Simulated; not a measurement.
Cell and atoms of liquid or glassy (it is in mid-quench) Hf$_{18}$O$_{38}$Si: The frame is taken from the quench, at a set temperature of 2392 K (mean kinetic temperature of the ramp that ends there 2689 K), run with the CHGNet potential and a short-range wall. O atoms were pushed apart under 1.9 Å during the dynamics, to hinder bonds among them. The volume is set by the preparation, not predicted. It is a model cell: composition and starting density were chosen by hand, and all elements were melted together. The stretch lasted under a few ps.

```
CELL_PARAMETERS angstrom
      9.05510     0.00000     0.00000
      0.00000     9.05510     0.00000
      0.00000     0.00000     9.05510
ATOMIC_POSITIONS crystal
  Hf 0.50343 0.26020 0.00475
  Hf 0.11110 0.14716 0.03476
  Hf 0.87463 0.74081 0.28524
  Hf 0.23707 0.79974 0.21805
  Hf 0.20843 0.46587 0.17150
  Hf 0.83367 0.98248 0.82257
  Hf 0.50095 0.68001 0.96815
  Hf 0.59875 0.94629 0.15950
  Hf 0.25332 0.27333 0.72452
  Hf 0.57618 0.85330 0.51131
  Hf 0.81220 0.63320 0.67510
  Hf 0.29871 0.07697 0.39490
  Hf 0.54522 0.50289 0.32622
  Hf 0.19009 0.63414 0.52132
  Hf 0.23876 0.89515 0.74392
  Hf 0.60642 0.24254 0.68374
  Hf 0.87766 0.38337 0.13783
  Hf 0.94111 0.23127 0.54451
  O  0.09412 0.13148 0.44569
  O  0.02972 0.50106 0.99243
  O  0.44585 0.13181 0.18205
  O  0.20217 0.01460 0.16888
  O  0.73290 0.91525 0.33218
  O  0.49247 0.39451 0.49744
  O  0.82575 0.28102 0.38839
  O  0.89485 0.16935 0.00138
  O  0.37360 0.85472 0.93342
  O  0.39449 0.91007 0.32635
  O  0.50588 0.06866 0.51895
  O  0.24257 0.65611 0.01905
  O  0.74549 0.43282 0.66654
  O  0.43843 0.42133 0.14092
  O  0.13641 0.69628 0.75601
  O  0.56726 0.07920 0.83749
  O  0.48913 0.74459 0.16836
  O  0.11367 0.38623 0.59184
  O  0.22242 0.08660 0.85854
  O  0.04257 0.78815 0.08429
  O  0.07520 0.28021 0.21177
  O  0.26002 0.09241 0.61077
  O  0.58973 0.67956 0.78018
  O  0.93411 0.70018 0.52512
  O  0.65324 0.62908 0.45648
  O  0.91012 0.74207 0.85450
  O  0.05177 0.56071 0.27596
  O  0.32456 0.57601 0.33357
  O  0.45616 0.33942 0.79208
  O  0.23842 0.31222 0.96043
  O  0.68043 0.88512 0.98300
  O  0.72938 0.86836 0.64850
  O  0.37267 0.75175 0.58065
  O  0.68648 0.37742 0.01372
  O  0.75016 0.59207 0.18175
  O  0.03564 0.99077 0.74061
  O  0.80853 0.13222 0.69052
  O  0.14078 0.84319 0.39881
  Si 0.06012 0.67510 0.95141
```

Method: PBE, scalar-relativistic without spin-orbit coupling (plane waves to 420 eV, PAW). Sampling: the zone centre alone; Fermi-Dirac width 0.1 eV; no spin polarisation.

### Question
What static pressure (without the ions' kinetic part) does the frame have on this sampling and cutoff?

### Answer
7.15 GPa

### Question
Give the DFT forces beside those of the CHGNet potential, and the mean absolute difference of the components.

### Answer

| atom | Fx | Fy | Fz | Fx CHGNet | Fy CHGNet | Fz CHGNet |
|---|---|---|---|---|---|---|
| Hf1 | -1.09 | -1.10 | -0.69 | -0.61 | -1.01 | -0.01 |
| Hf2 | -0.43 | -0.99 | -0.23 | -0.23 | -1.07 | -0.61 |
| Hf3 | 1.39 | -1.68 | 1.73 | 1.32 | -1.63 | 1.55 |
| Hf4 | 2.01 | 0.31 | -3.86 | 2.02 | 0.22 | -3.83 |
| Hf5 | 1.16 | -2.51 | -4.21 | 1.50 | -2.42 | -3.87 |
| Hf6 | -0.45 | -3.95 | 3.03 | -0.62 | -4.00 | 2.84 |
| Hf7 | -1.47 | 0.09 | -3.75 | -1.51 | -0.06 | -3.38 |
| Hf8 | -4.18 | 0.96 | 1.53 | -3.79 | 1.20 | 1.19 |
| Hf9 | 0.12 | -0.84 | 2.43 | 0.13 | -0.68 | 1.28 |
| Hf10 | -1.84 | -0.21 | 0.02 | -1.80 | -0.44 | 0.06 |
| Hf11 | -4.56 | 1.06 | 3.39 | -4.13 | 1.28 | 3.02 |
| Hf12 | 0.19 | 3.24 | -1.01 | 0.08 | 3.51 | -1.23 |
| Hf13 | -0.19 | -0.40 | 0.81 | -0.52 | -0.78 | 1.06 |
| Hf14 | -1.53 | 0.74 | 0.41 | -1.28 | 0.82 | 0.39 |
| Hf15 | 1.62 | 1.47 | 1.24 | 1.59 | 0.97 | 1.03 |
| Hf16 | 1.46 | -0.88 | -4.83 | 1.20 | -0.56 | -4.62 |
| Hf17 | -0.98 | -0.14 | -0.28 | -1.27 | -0.31 | -0.37 |
| Hf18 | 1.97 | 0.78 | 0.42 | 1.56 | 0.79 | 0.66 |
| O19 | -1.99 | -0.46 | -1.77 | -1.67 | -0.66 | -1.22 |
| O20 | -2.18 | -1.33 | 0.95 | -2.20 | -1.49 | 1.20 |
| O21 | 2.58 | 0.35 | -0.90 | 2.47 | 0.26 | -1.11 |
| O22 | -0.27 | -1.11 | 1.33 | -0.58 | -1.17 | 1.25 |
| O23 | 0.62 | -1.05 | -0.68 | 0.45 | -1.13 | -0.23 |
| O24 | -0.71 | -2.13 | 0.19 | -0.62 | -2.41 | 0.03 |
| O25 | -2.04 | 1.84 | -4.01 | -1.77 | 1.63 | -3.53 |
| O26 | -0.46 | -0.31 | 0.20 | -0.29 | -0.24 | 0.23 |
| O27 | -0.13 | 0.49 | -1.80 | -0.36 | 0.24 | -1.48 |
| O28 | 3.21 | -2.84 | 0.69 | 3.56 | -3.32 | 0.73 |
| O29 | 1.65 | 0.48 | 0.40 | 1.40 | 0.70 | 0.48 |
| O30 | 0.99 | -3.08 | 1.43 | 1.47 | -2.78 | 1.33 |
| O31 | 0.88 | -2.83 | 0.47 | 0.94 | -3.07 | 0.68 |
| O32 | -0.61 | 1.29 | -0.28 | -0.67 | 1.48 | -0.51 |
| O33 | 1.46 | -1.43 | -0.34 | 1.46 | -1.26 | -0.58 |
| O34 | 0.76 | 2.95 | 0.99 | 0.52 | 3.22 | 0.66 |
| O35 | 1.46 | 0.29 | 2.81 | 1.39 | 0.49 | 2.86 |
| O36 | 0.25 | 1.79 | 0.54 | 0.27 | 1.94 | 0.46 |
| O37 | 1.95 | 0.60 | 0.68 | 1.24 | 0.43 | 0.51 |
| O38 | -3.04 | 2.67 | 3.62 | -2.97 | 2.48 | 3.87 |
| O39 | 0.58 | 2.02 | -0.77 | 0.34 | 2.36 | -0.73 |
| O40 | 2.13 | -0.32 | 1.15 | 1.89 | -0.62 | 1.10 |
| O41 | 1.20 | -1.46 | -0.64 | 1.34 | -1.19 | -0.64 |
| O42 | 2.97 | -0.14 | -4.66 | 3.05 | -0.24 | -4.60 |
| O43 | 1.39 | 3.43 | 0.66 | 1.64 | 4.07 | 0.43 |
| O44 | -0.98 | -1.16 | 0.72 | -1.27 | -1.09 | 0.47 |
| O45 | -2.23 | 2.14 | 1.96 | -2.47 | 2.13 | 2.09 |
| O46 | -1.01 | 1.07 | 1.41 | -1.43 | 1.31 | 1.27 |
| O47 | -1.72 | 1.91 | 1.00 | -1.66 | 1.47 | 0.95 |
| O48 | 0.75 | 2.25 | 0.95 | 0.87 | 1.91 | 0.93 |
| O49 | 1.54 | -1.18 | 0.34 | 1.13 | -1.01 | 0.48 |
| O50 | 1.53 | 0.18 | 0.74 | 1.25 | -0.05 | 0.93 |
| O51 | -1.54 | 0.50 | 0.27 | -1.38 | 0.53 | 0.25 |
| O52 | 0.64 | -1.07 | 0.50 | 0.71 | -1.06 | 0.41 |
| O53 | 1.39 | -0.40 | 0.82 | 1.66 | -0.01 | 0.86 |
| O54 | -1.76 | -1.46 | -0.10 | -1.36 | -1.14 | -0.01 |
| O55 | -1.19 | 4.14 | -3.07 | -0.96 | 4.08 | -2.91 |
| O56 | -1.22 | -1.88 | 2.13 | -1.48 | -2.15 | 2.10 |
| Si57 | -0.05 | -0.71 | -4.07 | 0.43 | -0.49 | -4.17 |
(forces in eV/Å)
Mean absolute difference 0.208 eV/Å against an r.m.s. DFT component of 1.80 eV/Å.
